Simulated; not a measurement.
## ZrSiO4: pressure series

The parent structure is ZrSiO$_{4}$ (space group I4_1/amd, No. 141).

```yaml
crystal:
  lattice:
    - [-3.31189, 3.31189, 2.99432]
    - [3.31189, -3.31189, 2.99432]
    - [3.31189, 3.31189, -2.99432]
  atoms:
    - { symbol: O, position: [0.13688, 0.32090, 0.81597] }
    - { symbol: O, position: [0.61312, 0.92910, 0.68403] }
    - { symbol: O, position: [0.24507, 0.92910, 0.31597] }
    - { symbol: O, position: [0.50493, 0.32090, 0.18403] }
    - { symbol: O, position: [0.67910, 0.86312, 0.18403] }
    - { symbol: O, position: [0.07090, 0.75493, 0.68403] }
    - { symbol: O, position: [0.07090, 0.38688, 0.31597] }
    - { symbol: O, position: [0.67910, 0.49507, 0.81597] }
    - { symbol: Si, position: [0.50000, 0.50000, 0.00000] }
    - { symbol: Si, position: [0.25000, 0.75000, 0.50000] }
    - { symbol: Zr, position: [0.75000, 0.25000, 0.50000] }
    - { symbol: Zr, position: [0.00000, 0.00000, 0.00000] }
```

Cell and atoms are relaxed at each pressure.

The values are results of r2SCAN, without spin-orbit coupling, not measurements.

Candidates:
(a) pressure 100 GPa
(b) pressure 7 GPa
(c) pressure 3 GPa
(d) pressure 15 GPa
(e) pressure −1 GPa

For the base:

The band gap comes out as 5.25 eV.

Question: Order them by band gap, lowest first.

Answer: (e) pressure −1 GPa (5.22 eV), (c) pressure 3 GPa (5.33 eV), (b) pressure 7 GPa (5.43 eV), (d) pressure 15 GPa (5.61 eV), (a) pressure 100 GPa (6.60 eV)

Load acts through the strain it causes; cell and atoms are relaxed under it. No phonon test of stability was made. Competing high-pressure phases were not computed.
